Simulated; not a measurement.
Structure of liquid or glassy (it is in mid-quench) silicon nitride (Si45N60) (periodic cell): The frame is taken from the quench, at a set temperature of 2392 K (mean kinetic temperature of the ramp that ends there 2639 K), run with the CHGNet potential and a short-range wall. N atoms were pushed apart under 1.9 Å during the dynamics, to hinder bonds among them. The volume is set by the preparation, not predicted. It is a model cell: composition and starting density were chosen by hand, and all elements were melted together. Levels lie close to the Fermi energy in this frame, and no moments were tried. The stretch lasted under a few ps.

```
N4Si3
1.0
   10.46133     0.00000     0.00000
    0.00000    10.46133     0.00000
    0.00000     0.00000    10.46133
Si N
45 60
Direct
  0.29032   0.16330   0.52195
  0.87666   0.08694   0.17653
  0.83665   0.29457   0.33137
  0.15536   0.56412   0.24148
  0.32617   0.42318   0.42328
  0.97031   0.95725   0.70350
  0.84890   0.27502   0.99848
  0.10703   0.38456   0.92466
  0.67322   0.82235   0.83275
  0.35966   0.05674   0.25163
  0.79829   0.16039   0.75584
  0.07580   0.15851   0.80137
  0.30199   0.85722   0.19862
  0.65913   0.10740   0.37836
  0.34654   0.82259   0.93707
  0.92477   0.73708   0.14270
  0.65656   0.50948   0.05950
  0.83258   0.88071   0.97459
  0.44877   0.78177   0.71337
  0.84715   0.52370   0.48729
  0.01001   0.27334   0.54350
  0.71360   0.73650   0.33627
  0.68979   0.62970   0.73587
  0.02659   0.71628   0.87499
  0.16787   0.62629   0.00794
  0.38347   0.45938   0.14198
  0.13116   0.51652   0.67958
  0.44625   0.85795   0.45381
  0.16076   0.29203   0.17530
  0.58244   0.60706   0.48428
  0.41834   0.30930   0.93809
  0.08698   0.99060   0.12912
  0.61324   0.27152   0.79900
  0.59455   0.38336   0.31176
  0.58097   0.85902   0.11345
  0.08760   0.11798   0.36735
  0.36103   0.38907   0.66034
  0.88283   0.49836   0.16989
  0.46816   0.53558   0.84672
  0.86920   0.45983   0.70106
  0.93036   0.72807   0.59690
  0.28343   0.96532   0.69359
  0.94775   0.89456   0.37902
  0.54861   0.04407   0.62768
  0.60571   0.20271   0.11233
  0.00871   0.60831   0.16909
  0.94401   0.14924   0.68227
  0.19000   0.76326   0.42362
  0.29456   0.99860   0.10512
  0.27911   0.17144   0.34880
  0.52355   0.62616   0.65998
  0.41264   0.70920   0.84153
  0.89324   0.45423   0.31585
  0.08056   0.94827   0.29495
  0.56957   0.75197   0.40164
  0.50069   0.38629   0.78103
  0.57541   0.97394   0.47783
  0.65504   0.87668   0.24342
  0.26526   0.51289   0.57188
  0.61711   0.36429   0.15556
  0.99714   0.26746   0.91053
  0.22627   0.65294   0.39224
  0.88909   0.75023   0.33705
  0.09676   0.41275   0.08365
  0.93157   0.91250   0.08857
  0.74528   0.60684   0.18930
  0.60036   0.88908   0.70598
  0.87712   0.99301   0.82666
  0.77040   0.17003   0.07465
  0.86009   0.56873   0.79832
  0.13832   0.54824   0.86503
  0.48652   0.47102   0.01582
  0.02939   0.78093   0.72319
  0.53400   0.12023   0.22007
  0.67720   0.26441   0.40761
  0.79682   0.62077   0.60972
  0.86343   0.37281   0.57072
  0.81521   0.41927   0.04618
  0.65599   0.14151   0.70921
  0.42994   0.81349   0.08990
  0.81918   0.04675   0.32823
  0.16810   0.78062   0.94269
  0.28682   0.33847   0.82639
  0.37395   0.29744   0.51901
  0.92544   0.89099   0.53179
  0.13198   0.16038   0.54234
  0.78103   0.29541   0.85467
  0.34859   0.28137   0.10157
  0.90823   0.73296   0.97949
  0.06162   0.37972   0.72783
  0.68122   0.50070   0.39776
  0.66071   0.88706   0.98323
  0.44463   0.44155   0.30714
  0.18850   0.40632   0.30422
  0.14102   0.01526   0.77249
  0.99474   0.58135   0.54519
  0.39950   0.89454   0.30853
  0.35529   0.84859   0.58374
  0.39366   0.08275   0.64611
  0.55889   0.21209   0.94277
  0.38759   0.91594   0.83166
  0.06184   0.13850   0.15432
  0.96372   0.21319   0.37910
  0.27670   0.57409   0.12980
  0.64730   0.56363   0.89720
```

These are PBE, scalar-relativistic without spin-orbit coupling (plane waves to 420 eV, PAW) values and carry that method's errors. Sampling: the zone centre alone; Fermi-Dirac width 0.1 eV; no spin polarisation. One k-point is coarse where levels lie close to the Fermi energy, as here: forces can move by some tenths of an eV/Å on a denser mesh.

**Question.** What static pressure (without the ions' kinetic part) does the frame have on this sampling and cutoff?

**Answer.** 5.10 GPa

**Question.** What forces act on the atoms?

**Answer.** 
| atom | Fx | Fy | Fz |
|---|---|---|---|
| Si1 | 2.03 | -0.61 | -0.78 |
| Si2 | -1.77 | 0.04 | 1.01 |
| Si3 | -0.83 | 1.49 | -0.01 |
| Si4 | -0.13 | -2.63 | 1.73 |
| Si5 | -3.13 | 0.26 | -1.89 |
| Si6 | 2.68 | -0.70 | -2.63 |
| Si7 | 3.10 | 3.52 | -3.81 |
| Si8 | 1.40 | 0.44 | -2.80 |
| Si9 | -1.50 | 1.00 | -2.44 |
| Si10 | 3.46 | 3.58 | -1.21 |
| Si11 | 6.46 | -1.71 | 2.29 |
| Si12 | -2.70 | 3.28 | -0.90 |
| Si13 | -2.63 | -4.42 | -5.39 |
| Si14 | -1.81 | -5.38 | -2.85 |
| Si15 | -2.03 | -2.97 | 5.40 |
| Si16 | -3.48 | 1.80 | 2.70 |
| Si17 | 1.64 | -1.27 | -1.34 |
| Si18 | -1.32 | 1.69 | -4.95 |
| Si19 | 2.64 | 3.22 | -3.06 |
| Si20 | 0.65 | -2.94 | -5.04 |
| Si21 | -2.48 | -0.86 | 3.47 |
| Si22 | 1.84 | 1.82 | -6.97 |
| Si23 | 1.21 | -0.94 | 4.75 |
| Si24 | -0.15 | -0.16 | -3.99 |
| Si25 | 3.24 | -1.02 | 1.98 |
| Si26 | 0.91 | -4.77 | 1.01 |
| Si27 | -1.08 | 0.68 | -2.79 |
| Si28 | 4.04 | 1.72 | -1.26 |
| Si29 | 2.78 | 1.23 | -1.23 |
| Si30 | -0.53 | -0.26 | 1.65 |
| Si31 | -1.23 | -0.70 | 2.18 |
| Si32 | 4.70 | -5.28 | 0.06 |
| Si33 | 1.64 | 0.27 | 4.06 |
| Si34 | 1.45 | -0.06 | 1.44 |
| Si35 | -2.07 | -0.79 | 1.13 |
| Si36 | 3.91 | -1.50 | -0.07 |
| Si37 | -1.02 | -0.60 | 2.74 |
| Si38 | -1.90 | 0.50 | -2.10 |
| Si39 | 3.80 | 4.08 | 2.75 |
| Si40 | 4.25 | -4.62 | 1.18 |
| Si41 | 2.24 | -0.30 | -0.07 |
| Si42 | 3.06 | 0.00 | 4.12 |
| Si43 | -1.45 | 1.58 | -1.86 |
| Si44 | 2.02 | -4.03 | 0.86 |
| Si45 | 0.19 | 2.32 | -4.10 |
| N46 | 4.66 | 0.17 | -0.71 |
| N47 | 0.74 | -0.13 | -1.97 |
| N48 | 1.68 | -6.28 | -1.33 |
| N49 | -3.44 | 1.29 | 1.95 |
| N50 | -1.52 | -3.97 | -0.96 |
| N51 | 2.28 | -0.72 | -1.90 |
| N52 | -1.01 | -7.73 | 3.51 |
| N53 | -0.01 | -3.53 | 4.79 |
| N54 | -0.76 | 1.49 | 2.40 |
| N55 | -2.66 | -4.60 | 4.05 |
| N56 | -0.48 | -0.56 | -3.89 |
| N57 | 0.87 | 5.38 | 0.03 |
| N58 | 3.19 | -1.61 | 1.41 |
| N59 | 1.70 | -2.06 | 2.25 |
| N60 | 0.76 | -0.61 | 1.30 |
| N61 | 0.92 | -4.05 | 1.65 |
| N62 | -2.66 | 5.68 | -0.26 |
| N63 | -1.59 | 0.27 | -2.08 |
| N64 | -0.18 | -1.08 | -0.37 |
| N65 | 2.55 | 5.03 | 5.48 |
| N66 | -0.19 | 1.92 | -2.16 |
| N67 | -2.01 | 0.20 | -0.34 |
| N68 | -3.85 | -0.83 | 3.74 |
| N69 | -0.06 | -5.42 | 3.32 |
| N70 | 0.06 | 3.54 | 4.60 |
| N71 | -1.24 | 1.10 | 0.70 |
| N72 | -2.22 | 0.86 | -1.44 |
| N73 | -2.09 | 0.97 | 0.11 |
| N74 | -1.26 | -2.52 | 3.85 |
| N75 | 0.76 | 0.07 | -1.01 |
| N76 | -4.39 | 2.75 | -2.90 |
| N77 | -0.62 | -0.87 | -2.52 |
| N78 | 1.35 | 3.47 | 1.70 |
| N79 | -4.14 | 0.39 | -3.27 |
| N80 | -1.02 | -1.52 | -2.36 |
| N81 | -0.55 | -0.84 | -1.07 |
| N82 | 0.96 | -0.90 | 1.94 |
| N83 | -0.89 | -0.14 | 1.07 |
| N84 | 1.63 | 3.09 | 2.18 |
| N85 | 0.38 | -0.44 | 5.80 |
| N86 | 0.49 | -0.78 | -1.59 |
| N87 | -3.39 | -1.53 | -6.14 |
| N88 | -2.56 | 2.41 | -0.12 |
| N89 | -1.34 | -0.61 | -0.87 |
| N90 | -1.10 | -1.04 | -2.65 |
| N91 | -1.24 | 2.91 | 3.75 |
| N92 | 3.32 | 0.30 | -2.54 |
| N93 | -1.89 | 1.36 | 0.53 |
| N94 | 0.76 | 0.81 | 1.56 |
| N95 | 0.07 | -1.14 | -1.59 |
| N96 | 3.70 | 0.95 | 0.39 |
| N97 | -0.71 | 3.83 | 2.93 |
| N98 | -0.68 | -1.60 | 2.01 |
| N99 | -4.02 | 2.28 | -1.62 |
| N100 | -2.65 | 0.45 | 1.20 |
| N101 | -1.47 | 5.77 | -6.78 |
| N102 | -2.23 | 5.40 | 0.96 |
| N103 | 1.60 | 2.37 | 3.81 |
| N104 | -1.86 | 3.52 | -1.02 |
| N105 | -2.60 | 1.08 | -2.48 |
(forces in eV/Å)
